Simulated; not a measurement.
A geometry from early in the relaxation of the (22-43) surface of hcp Ru in its 1x1 cell, outermost plane spacing 0.31 Å in the ideal cut.

```
CELL_PARAMETERS angstrom
      4.71360     0.00000     0.00000
      2.35680     9.50707     0.00000
      0.00000     0.00000    26.50000
ATOMIC_POSITIONS crystal
  Ru 0.35033 0.63268 0.30291
  Ru 0.38431 0.89804 0.31451
  Ru 0.08496 0.16341 0.32610
  Ru 0.11895 0.42877 0.33769
  Ru 0.81960 0.69414 0.34929
  Ru 0.85358 0.95950 0.36088
  Ru 0.55423 0.22486 0.37247
  Ru 0.58822 0.49023 0.38407
  Ru 0.28887 0.75559 0.39566
  Ru 0.32286 0.02095 0.40725
  Ru 0.02351 0.28632 0.41885
  Ru 0.05749 0.55168 0.43044
  Ru 0.75814 0.81705 0.44203
  Ru 0.79213 0.08241 0.45363
  Ru 0.49278 0.34777 0.46522
  Ru 0.52676 0.61314 0.47681
  Ru 0.22742 0.87850 0.48841
  Ru 0.26140 0.14386 0.50000
  Ru 0.96205 0.40923 0.51159
  Ru 0.99604 0.67459 0.52319
  Ru 0.69669 0.93995 0.53478
  Ru 0.73067 0.20532 0.54637
  Ru 0.43133 0.47068 0.55797
  Ru 0.46531 0.73604 0.56956
  Ru 0.16596 0.00141 0.58115
  Ru 0.19995 0.26677 0.59275
  Ru 0.90060 0.53214 0.60434
  Ru 0.93458 0.79750 0.61593
  Ru 0.63523 0.06286 0.62753
  Ru 0.66922 0.32823 0.63912
  Ru 0.36987 0.59359 0.65071
  Ru 0.40386 0.85895 0.66231
  Ru 0.10451 0.12432 0.67390
  Ru 0.13849 0.38968 0.68549
  Ru 0.83915 0.65504 0.69709
```

Model: 35-atom slab, 10.4 Å thick at the start (thin: gaps and levels are the slab's own), 8x4x1 mesh, Fermi-Dirac 0.1 eV, dipole correction, one frame; no symmetry held; no spin, no spin-orbit, no U.

Q: Which of the free atoms feel forces over three tenths of the largest with PBE, and what are they?

A: 

```json
[
 {"atom": "Ru1", "Fx (eV/Å)": "0.20", "Fy": "0.32", "Fz": "1.66"},
 {"atom": "Ru35", "Fx (eV/Å)": "0.20", "Fy": "-0.32", "Fz": "-1.66"},
 {"atom": "Ru2", "Fx (eV/Å)": "-0.39", "Fy": "-0.19", "Fz": "1.41"},
 {"atom": "Ru34", "Fx (eV/Å)": "-0.39", "Fy": "0.19", "Fz": "-1.40"},
 {"atom": "Ru33", "Fx (eV/Å)": "0.33", "Fy": "0.08", "Fz": "-1.27"},
 {"atom": "Ru3", "Fx (eV/Å)": "0.32", "Fy": "-0.09", "Fz": "1.27"},
 {"atom": "Ru9", "Fx (eV/Å)": "-0.16", "Fy": "0.04", "Fz": "-0.90"},
 {"atom": "Ru27", "Fx (eV/Å)": "-0.16", "Fy": "-0.04", "Fz": "0.90"},
 {"atom": "Ru10", "Fx (eV/Å)": "0.27", "Fy": "0.19", "Fz": "-0.74"},
 {"atom": "Ru26", "Fx (eV/Å)": "0.27", "Fy": "-0.19", "Fz": "0.74"},
 {"atom": "Ru8", "Fx (eV/Å)": "0.16", "Fy": "0.14", "Fz": "-0.73"},
 {"atom": "Ru28", "Fx (eV/Å)": "0.15", "Fy": "-0.13", "Fz": "0.73"},
 {"atom": "Ru11", "Fx (eV/Å)": "-0.33", "Fy": "-0.01", "Fz": "-0.42"},
 {"atom": "Ru25", "Fx (eV/Å)": "-0.33", "Fy": "0.01", "Fz": "0.42"}
]
```
